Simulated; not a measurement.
Step 1 of the relaxation of Mo on the Cu site in fcc Cu, charge 0: positions (Å) and forces (eV/Å). These are PBE, PAW (plane waves to 420 eV) values and carry that method's errors. 6×6×6 shifted k-points, no spin polarisation. The relaxation began from host sites. No random moves were made, so the site's symmetry is held.

```
32
Lattice="7.2600 0.0000 0.0000 0.0000 7.2600 0.0000 0.0000 0.0000 7.2600" Properties=species:S:1:pos:R:3:forces:R:3 pbc="T T T"
Mo     0.0000     0.0000     0.0000    0.0000    0.0000    0.0000
Cu     0.0000     1.8150     1.8150    0.0000    0.2234    0.2234
Cu     1.8150     0.0000     1.8150    0.2234    0.0000    0.2234
Cu     1.8150     1.8150     0.0000    0.2234    0.2234    0.0000
Cu     0.0000     0.0000     3.6300    0.0000    0.0000    0.0000
Cu     0.0000     1.8150     5.4450    0.0000    0.2234   -0.2234
Cu     1.8150     0.0000     5.4450    0.2234    0.0000   -0.2234
Cu     1.8150     1.8150     3.6300    0.0211    0.0211    0.0000
Cu     0.0000     3.6300     0.0000    0.0000    0.0000    0.0000
Cu     0.0000     5.4450     1.8150    0.0000   -0.2234    0.2234
Cu     1.8150     3.6300     1.8150    0.0211    0.0000    0.0211
Cu     1.8150     5.4450     0.0000    0.2234   -0.2234    0.0000
Cu     0.0000     3.6300     3.6300    0.0000    0.0000    0.0000
Cu     0.0000     5.4450     5.4450    0.0000   -0.2234   -0.2234
Cu     1.8150     3.6300     5.4450    0.0211    0.0000   -0.0211
Cu     1.8150     5.4450     3.6300    0.0211   -0.0211    0.0000
Cu     3.6300     0.0000     0.0000    0.0000    0.0000    0.0000
Cu     3.6300     1.8150     1.8150    0.0000    0.0211    0.0211
Cu     5.4450     0.0000     1.8150   -0.2234    0.0000    0.2234
Cu     5.4450     1.8150     0.0000   -0.2234    0.2234    0.0000
Cu     3.6300     0.0000     3.6300    0.0000    0.0000    0.0000
Cu     3.6300     1.8150     5.4450    0.0000    0.0211   -0.0211
Cu     5.4450     0.0000     5.4450   -0.2234    0.0000   -0.2234
Cu     5.4450     1.8150     3.6300   -0.0211    0.0211    0.0000
Cu     3.6300     3.6300     0.0000    0.0000    0.0000    0.0000
Cu     3.6300     5.4450     1.8150    0.0000   -0.0211    0.0211
Cu     5.4450     3.6300     1.8150   -0.0211    0.0000    0.0211
Cu     5.4450     5.4450     0.0000   -0.2234   -0.2234    0.0000
Cu     3.6300     3.6300     3.6300    0.0000    0.0000    0.0000
Cu     3.6300     5.4450     5.4450    0.0000   -0.0211   -0.0211
Cu     5.4450     3.6300     5.4450   -0.0211    0.0000   -0.0211
Cu     5.4450     5.4450     3.6300   -0.0211   -0.0211    0.0000
```

The cell's energy here lies 0.057 eV above the relaxed end, reached after 4 steps.
